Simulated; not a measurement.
The (111) surface of LaB6 in its 1x1 cell (cut with top plane 3 B, bottom plane 3 B), outermost plane spacing 0.48 Å in the ideal cut

Computed with r2SCAN, at the PBE geometry (plane waves to 500 eV, PAW).

Slab: 35 atoms, B30La5, 10.6 Å thick at the start; k 8x8x1, smearing 0.1 eV, dipole-corrected; single point; on the structure that PBE left under its start's symmetry; no spin, no spin-orbit, no U.

- surface energy (mean of both faces) = 102 meV/Å²
- work function of the top face = 3.89 eV
- cost = roughly 2.2 core-minutes
